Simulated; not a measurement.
Starting geometry of a relaxation of a model of amorphous Ta34O93 on silicon (001), as a relaxation without the moments of this run left it. It is a model cell: composition and starting density were chosen by hand.

```
CELL_PARAMETERS angstrom
     11.60362     0.00000     0.00000
      0.00000    11.60362     0.00000
      0.00000     0.00000    27.03431
ATOMIC_POSITIONS crystal
  Si 0.17072 0.08190 0.02129
  Si 0.15644 0.29034 0.01845
  Si 0.17696 0.69272 0.01955
  Si 0.51387 0.08241 0.01277
  Si 0.47257 0.38419 0.00816
  Si 0.50705 0.65822 0.01662
  Si 0.83248 0.96055 0.01836
  Si 0.82886 0.44093 0.99916
  Si 0.89888 0.69043 0.99705
  Si 0.00322 0.01577 0.06316
  Si 0.00998 0.35268 0.07321
  Si 0.01294 0.68487 0.06902
  Si 0.34582 0.02812 0.06082
  Si 0.31866 0.35353 0.06314
  Si 0.34476 0.69663 0.06643
  Si 0.66239 0.00288 0.06336
  Si 0.64022 0.34336 0.05388
  Si 0.65669 0.67704 0.07257
  Si 0.99976 0.17823 0.11734
  Si 0.01468 0.52108 0.12022
  Si 0.00609 0.85375 0.11593
  Si 0.34191 0.18881 0.11415
  Si 0.33351 0.52335 0.11354
  Si 0.33530 0.86357 0.11421
  Si 0.67240 0.17934 0.10823
  Si 0.66893 0.50321 0.11271
  Si 0.66316 0.84567 0.11769
  Si 0.17376 0.18303 0.16411
  Si 0.17747 0.52599 0.16923
  Si 0.17116 0.85410 0.16671
  Si 0.50786 0.18463 0.16355
  Si 0.50148 0.51576 0.16337
  Si 0.49632 0.85239 0.16693
  Si 0.83096 0.18323 0.16386
  Si 0.83712 0.51706 0.16346
  Si 0.83592 0.85130 0.16395
  Si 0.17105 0.02015 0.21685
  Si 0.17002 0.35150 0.21326
  Si 0.17021 0.69051 0.21905
  Si 0.50152 0.01867 0.21591
  Si 0.50135 0.35044 0.21463
  Si 0.49905 0.68301 0.21442
  Si 0.83267 0.01654 0.21427
  Si 0.83668 0.35063 0.21227
  Si 0.83769 0.68531 0.21346
  Si 0.99953 0.02222 0.26422
  Si 0.00223 0.35226 0.26169
  Si 0.99963 0.68805 0.26730
  Si 0.33727 0.01512 0.26790
  Si 0.33229 0.34933 0.26467
  Si 0.33687 0.68434 0.26795
  Si 0.66777 0.01004 0.26512
  Si 0.67182 0.35119 0.26206
  Si 0.66960 0.68712 0.26188
  Si 0.99853 0.19025 0.31335
  Si 0.99860 0.51402 0.31346
  Si 0.00124 0.85942 0.31642
  Si 0.32817 0.18449 0.31519
  Si 0.33212 0.51515 0.31597
  Si 0.33297 0.84761 0.31987
  Si 0.66731 0.18157 0.30987
  Si 0.67619 0.52037 0.30998
  Si 0.66849 0.84426 0.31740
  Si 0.15992 0.17836 0.36492
  Si 0.16036 0.51983 0.36541
  Si 0.16343 0.85693 0.37054
  Si 0.50145 0.19670 0.35905
  Si 0.51066 0.50868 0.35808
  Si 0.50031 0.84069 0.36900
  Si 0.82986 0.18871 0.36253
  Si 0.83505 0.51882 0.36547
  Si 0.83833 0.84607 0.36879
  Si 0.11792 0.02396 0.42034
  Si 0.16903 0.34827 0.41184
  Si 0.10434 0.68541 0.41226
  Si 0.52275 0.02590 0.40184
  Si 0.55945 0.35068 0.41110
  Si 0.52352 0.66135 0.41347
  Si 0.80665 0.02297 0.41233
  Si 0.77046 0.35137 0.40912
  Si 0.89322 0.67698 0.41528
  Ta 0.30021 0.21120 0.60237
  Ta 0.01477 0.61700 0.87181
  Ta 0.73364 0.51647 0.83311
  Ta 0.41238 0.45322 0.66018
  Ta 0.30181 0.31229 0.79332
  Ta 0.63283 0.01835 0.50388
  Ta 0.98356 0.08606 0.71688
  Ta 0.75462 0.53231 0.69180
  Ta 0.15225 0.59209 0.66967
  Ta 0.82452 0.17995 0.79018
  Ta 0.95898 0.97766 0.51678
  Ta 0.95562 0.29153 0.50539
  Ta 0.99039 0.41289 0.76516
  Ta 0.69111 0.84167 0.81174
  Ta 0.75036 0.73339 0.49094
  Ta 0.54879 0.27273 0.55671
  Ta 0.95031 0.78055 0.73043
  Ta 0.85135 0.00868 0.90123
  Ta 0.20579 0.83755 0.81610
  Ta 0.22831 0.79627 0.51613
  Ta 0.16629 0.43420 0.56849
  Ta 0.63763 0.05720 0.72909
  Ta 0.39036 0.89002 0.59722
  Ta 0.15592 0.90225 0.92452
  Ta 0.80019 0.12949 0.60762
  Ta 0.46398 0.79308 0.78993
  Ta 0.61251 0.65061 0.61238
  Ta 0.49386 0.32566 0.87999
  Ta 0.07486 0.48395 0.94823
  Ta 0.34208 0.02157 0.50755
  Ta 0.41068 0.45294 0.47391
  Ta 0.31094 0.04298 0.71670
  Ta 0.50643 0.48992 0.74986
  Ta 0.48351 0.86453 0.92454
  O  0.15272 0.80189 0.98041
  O  0.32908 0.73771 0.83038
  O  0.68843 0.21008 0.75192
  O  0.29948 0.04652 0.58275
  O  0.07685 0.79831 0.77704
  O  0.87864 0.82839 0.50858
  O  0.13586 0.50478 0.88134
  O  0.34297 0.93184 0.66350
  O  0.16905 0.03760 0.96181
  O  0.91870 0.01249 0.58105
  O  0.56838 0.19756 0.86870
  O  0.52477 0.99413 0.95887
  O  0.18086 0.56946 0.98880
  O  0.81847 0.02982 0.47520
  O  0.66590 0.23530 0.60345
  O  0.30005 0.36579 0.43861
  O  0.66047 0.03724 0.42225
  O  0.15807 0.68837 0.47107
  O  0.08681 0.73145 0.68693
  O  0.14728 0.35987 0.78903
  O  0.88048 0.39234 0.05161
  O  0.84896 0.37165 0.80702
  O  0.62724 0.43992 0.87169
  O  0.33336 0.86343 0.47262
  O  0.40205 0.19645 0.53862
  O  0.47849 0.08106 0.71811
  O  0.33297 0.28369 0.86114
  O  0.61985 0.18911 0.50571
  O  0.52476 0.41700 0.52560
  O  0.73180 0.51906 0.62394
  O  0.86251 0.13597 0.85856
  O  0.33072 0.90224 0.76739
  O  0.81793 0.04463 0.96729
  O  0.70689 0.04759 0.66812
  O  0.92960 0.92773 0.70409
  O  0.52337 0.79102 0.60616
  O  0.45577 0.40073 0.80980
  O  0.84195 0.82361 0.99465
  O  0.65121 0.85977 0.48422
  O  0.29342 0.76036 0.57979
  O  0.86954 0.23784 0.56464
  O  0.85627 0.56249 0.87372
  O  0.30770 0.16301 0.77055
  O  0.97316 0.23130 0.75672
  O  0.00741 0.13587 0.50344
  O  0.70873 0.02541 0.56444
  O  0.70667 0.66866 0.55176
  O  0.44454 0.29783 0.61886
  O  0.16857 0.26229 0.56720
  O  0.48537 0.55025 0.61047
  O  0.58468 0.89597 0.75521
  O  0.08637 0.48049 0.70916
  O  0.99987 0.55172 0.80091
  O  0.52085 0.73783 0.96448
  O  0.47056 0.33682 0.95019
  O  0.92284 0.41329 0.95638
  O  0.13993 0.03578 0.72913
  O  0.06987 0.33453 0.45495
  O  0.47214 0.64902 0.75830
  O  0.73674 0.01986 0.78937
  O  0.25508 0.39605 0.62931
  O  0.97857 0.65646 0.94748
  O  0.87248 0.42844 0.71139
  O  0.32780 0.86990 0.92513
  O  0.67889 0.67297 0.83115
  O  0.36827 0.38424 0.72889
  O  0.31209 0.59124 0.67684
  O  0.74892 0.89856 0.87819
  O  0.80237 0.58257 0.99881
  O  0.49290 0.97319 0.54716
  O  0.01415 0.42047 0.54265
  O  0.42684 0.61060 0.45687
  O  0.22200 0.06010 0.46407
  O  0.15206 0.33552 0.95999
  O  0.48753 0.52596 0.99764
  O  0.83397 0.79486 0.78011
  O  0.52837 0.85634 0.85476
  O  0.99211 0.93815 0.90809
  O  0.86634 0.65693 0.70002
  O  0.28530 0.47243 0.52551
  O  0.68294 0.50944 0.76197
  O  0.57811 0.43347 0.68879
  O  0.47649 0.03997 0.46078
  O  0.82729 0.33454 0.46678
  O  0.19781 0.96592 0.85699
  O  0.11930 0.75954 0.87349
  O  0.64689 0.65516 0.44382
  O  0.27321 0.15997 0.66712
  O  0.70963 0.36754 0.99847
  O  0.64577 0.67260 0.67923
  O  0.11699 0.57381 0.60171
  O  0.91352 0.15417 0.66167
  O  0.10349 0.89691 0.52711
```

All values below come from PBE, scalar-relativistic without spin-orbit coupling (plane waves to 420 eV, PAW). Sampling: the zone centre alone; Fermi-Dirac width 0.01 eV; collinear spin, started from moments on atoms (at the end a net moment of 2.0 μB). One k-point is coarse where levels lie close to the Fermi energy, as here: forces can move by some tenths of an eV/Å on a denser mesh. The cell may change along c alone.

Cut-offs for bonds: Si-Si 2.60 Å, Si-Ta 2.78 Å, Si-O 1.92 Å, Ta-Ta 3.12 Å, Ta-O 2.54 Å, O-O 1.58 Å. Two cations that share two anions don't count as bonded, nor two that share one unless they lie closer than Si-Si 2.38 Å, Si-Ta 2.71 Å, Ta-Ta 3.04 Å.

Task: What does the relaxation do?

Result: The energy falls by 0 meV/atom in 10 steps, and the largest force component goes from 0.17 to 0.027 eV/Å. Self-consistency was reached. The volume changes by +0.1 %, to 3643.6 Å³ (the energy change holds a step of up to some meV/atom where a fresh plane-wave basis is taken at the new cell). Stress components of up to 0.4 GPa stay. Mean coordination at one set of cut-offs (metal atoms count anions alone where O, N, F or Cl are present; crystal and film together): Si 3.96 to 3.96, Ta 5.12 to 5.12, O 2.20 to 2.20.

Task: Which 12 atoms move most, and how (Å, apart from the cell's own change and a common shift)?

Result: 
```csv
atom,dx,dy,dz
Si18,0.08,0.02,-0.02
Ta91,0.01,-0.07,-0.03
O137,0.00,0.07,0.01
O187,0.00,-0.05,-0.05
Ta84,0.04,-0.04,-0.01
O175,0.03,-0.03,-0.03
O180,0.03,-0.02,-0.03
O207,-0.04,0.00,0.02
O138,0.03,-0.03,-0.02
O184,0.00,-0.01,-0.04
Ta95,0.00,-0.04,0.01
Si6,0.03,0.01,0.02
```
